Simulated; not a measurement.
Starting structure for S on monolayer 1H MoS2, one in a 3x3 cell, started at the site 'top S'.

Host crystal: monolayer 1H MoS2, with a band gap (PBE, scalar-relativistic without spin-orbit coupling).

```yaml
crystal:
  lattice:
    - [9.55396, 0.00000, 0.00000]
    - [-4.77698, 8.27397, 0.00000]
    - [0.00000, 0.00000, 22.50000]
  atoms:
    - { symbol: Mo, position: [0.11111, 0.22222, 0.50000] }
    - { symbol: Mo, position: [0.11111, 0.55556, 0.50000] }
    - { symbol: Mo, position: [0.11111, 0.88889, 0.50000] }
    - { symbol: Mo, position: [0.44444, 0.22222, 0.50000] }
    - { symbol: Mo, position: [0.44444, 0.55556, 0.50000] }
    - { symbol: Mo, position: [0.44444, 0.88889, 0.50000] }
    - { symbol: Mo, position: [0.77778, 0.22222, 0.50000] }
    - { symbol: Mo, position: [0.77778, 0.55556, 0.50000] }
    - { symbol: Mo, position: [0.77778, 0.88889, 0.50000] }
    - { symbol: S, position: [0.22222, 0.11111, 0.56945] }
    - { symbol: S, position: [0.22222, 0.44444, 0.56945] }
    - { symbol: S, position: [0.22222, 0.77778, 0.56945] }
    - { symbol: S, position: [0.55556, 0.11111, 0.56945] }
    - { symbol: S, position: [0.55556, 0.44444, 0.56945] }
    - { symbol: S, position: [0.55556, 0.77778, 0.56945] }
    - { symbol: S, position: [0.88889, 0.11111, 0.56945] }
    - { symbol: S, position: [0.88889, 0.44444, 0.56945] }
    - { symbol: S, position: [0.88889, 0.77778, 0.56945] }
    - { symbol: S, position: [0.22222, 0.11111, 0.43055] }
    - { symbol: S, position: [0.22222, 0.44444, 0.43055] }
    - { symbol: S, position: [0.22222, 0.77778, 0.43055] }
    - { symbol: S, position: [0.55556, 0.11111, 0.43055] }
    - { symbol: S, position: [0.55556, 0.44444, 0.43055] }
    - { symbol: S, position: [0.55556, 0.77778, 0.43055] }
    - { symbol: S, position: [0.88889, 0.11111, 0.43055] }
    - { symbol: S, position: [0.88889, 0.44444, 0.43055] }
    - { symbol: S, position: [0.88889, 0.77778, 0.43055] }
    - { symbol: S, position: [0.22222, 0.11111, 0.66545] }
```

These are PBE (plane waves to 420 eV, PAW) values and carry that method's errors.

Set-up: 28 atoms; mesh 2x2x1; 0.01 eV smearing; dipole correction on; 1 atoms held, the rest relaxed; held to the part of the start's symmetry that mesh and held atoms allow; spin-polarised, no spin-orbit, no U, no dispersion correction. Held atoms (counted from 1): 5.

Q: Which atoms move most when this structure relaxes, how far, and what energy is gained?

A: the energy falls by 0.39 eV; the adsorbate paired with a surface S atom. The run ends with a moment of 0.0 μB a cell. At the end it is bonded to S. In PBE it is, or lies within 0.03 eV of, the lowest of the starts that converged. Moves over a fifth of the largest (Å, atoms counted from 1):

```csv
atom,Δx,Δy,Δz
S28,0.00,0.01,-0.26
```

Path of the relaxation:

```
step  E − E_final (eV)  largest force component (eV/Å)
----  ----------------  ------------------------------
1                0.392                           2.742
2                0.078                           1.596
3                0.073                           1.974
4                0.001                           0.166
5                0.000                           0.013
6                0.000                           0.013
```
